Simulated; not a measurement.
Pressure series in ZrO2

Consider ZrO2 in the fluorite structure (space group Fm-3m, No. 225; a = 5.116 Å).

Cell and atoms are relaxed at each pressure.

Levels (PAW, earlier PAW set): PBE (420 eV, without spin-orbit coupling); r2SCAN (500 eV, no spin-orbit coupling).

The base cell above is that of PBE; each level relaxes its own structures.

```tsv
case	band gap, PBE	band gap, r2SCAN
pressure −2 GPa	3.30 eV	(withheld)
pressure −1 GPa	3.31 eV	3.87 eV
pressure 0.9 GPa	3.33 eV	(withheld)
pressure 2.1 GPa	3.34 eV	(withheld)
pressure 4.5 GPa	3.37 eV	3.94 eV
pressure 9 GPa	3.42 eV	(withheld)
pressure 15 GPa	3.48 eV	4.05 eV
pressure 22.5 GPa	3.54 eV	4.11 eV
pressure 30 GPa	3.60 eV	4.17 eV
```

Q: Some entries are withheld; estimate them.

A: 
- pressure −2 GPa, band gap, r2SCAN: 3.86 eV
- pressure 0.9 GPa, band gap, r2SCAN: 3.90 eV
- pressure 2.1 GPa, band gap, r2SCAN: 3.91 eV
- pressure 9 GPa, band gap, r2SCAN: 3.99 eV

PBE lies below r2SCAN in every row, by nearly the same amount throughout. They put the cases in the same order.

Load acts through the strain it causes; cell and atoms are relaxed under it. Whether these cells are dynamically stable was not tested. Competing high-pressure phases were not computed. This is not the structure that ZrO2 has at room temperature and ambient pressure.
